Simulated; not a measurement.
Abridged output:

```
Relaxation: its limit of steps is 50 (relax.max_steps)
Pseudopotential: Ta, paw, valence charge 13
Crystal: 1 atoms, lattice volume = 18.307 Å³
Basis set: ecut = 420 eV, 369 PW (Γ), exchange–correlation on 40×40×40 points (8 copies of the dense FFT grid, shifted against one another)
Bands: 11, of which v1, the nominal top of the filled ones, is band 7 counted from 1 (6 counted from 0)
Symmetry: 16 space group operations
k-points: 1639 of 21952
Functional: x = pbe(κ = 0.804, μ = 0.2195149727645171), c = pbe(β = 0.06672455060314922)
SCF iter   1: F=—  HF=-9933.371838 eV  |F-HF|=—  |Δ(HF+E_count)|=         —  Δρ=4.16e-2  dr2=3.36e-1  ethr=3.10e-3  ⟨swp⟩=5.0  Hψ=93103  notcnv=0
SCF iter   2: F=—  HF=-9933.255516 eV  |F-HF|=—  |Δ(HF+E_count)|=   1.16e-1  Δρ=1.54e-2  dr2=2.34e-2  ethr=2.58e-3  ⟨swp⟩=2.6  Hψ=42175  notcnv=0  defer=55
SCF 1 converged in 6 iterations: F = -9933.254650 eV  dr2 = 6.88e-10
relax step   1: F+E_penalty+E_count = -9933.25465044 eV  Δ(F+E_penalty+E_count) = +0.000e0 eV  max|allowed force component| = 0.000e0 eV/Å  Δτ_max = 0.0000 Å  P = -0.001 GPa  Ω = 18.307 Å³  (6 SCF iters, dr2 threshold 1.00e-7 eV, accepted)
[... steps on the carried basis left out ...]
relax step   5: F+E_penalty+E_count = -9933.25424365 eV  Δ(F+E_penalty+E_count) = -7.056e-6 eV  max|allowed force component| = 0.000e0 eV/Å  Δτ_max = 0.0000 Å  P = -0.333 GPa  Ω = 18.339 Å³  stress off target by 2.47e-3 GPa  SCF on the basis re-selected at this cell (its energy is not comparable with the rows above)  (4 SCF iters)
SCF converged after 4 iterations
Free energy (F): -9933.254244 eV
Internal energy: -9933.209797 eV  (E = F + TS)
E sigma→0 (E₀):  -9933.232020 eV
Entropy (-TS):   -0.044447 eV (-44.447 meV/atom)
Fermi energy:    18.135854 eV
--- Forces (eV/Å), atoms counted from 1 ---
  atom   1  Ta     0.00000000     0.00000000     0.00000000
--- Stress (GPa, compression-positive) ---
       -0.000291       0.000000       0.000000
        0.000000      -0.000291      -0.000000
        0.000000       0.000000      -0.997528
  P = ⅓ Tr σ = -0.3327 GPa (-3.327 kbar)
--- Relaxed structure (4 steps of the walk, 4 accepted, 1 SCFs on fresh bases) ---
  cell:  # Å, volume = 18.3393 Å³
    - [-1.6558705928996278, 1.6558705928996278, 1.672133569977371]
    - [1.6558705928996278, -1.6558705928996278, 1.672133569977371]
    - [1.6558705928996278, 1.6558705928996278, -1.672133569977371]
  atoms:
    - { symbol: Ta, position: [0.0, 0.0, 0.0] }
```

Problem. What was computed, and what are the main results?

Solution. Ta, 1 atom in the cell, with PBE, no spin-orbit coupling, earlier PAW set, from a series relaxed to a target (uniaxial stress, 1 GPa tension along z). The last SCF converged to F = -9933.254244 eV, or -9933.2542 eV per atom. The total energy compares only with runs of the same code, potentials and settings.

Load acts through the strain it causes; cell and atoms are relaxed under it. Stability under load was not tested beyond the relaxation. The final runs are not spin-polarised. The cell was made from Ta in the bcc (W type) structure (space group Im-3m, No. 229) by this change: uniaxial stress, 1 GPa tension along z.

Keys are those of the program.
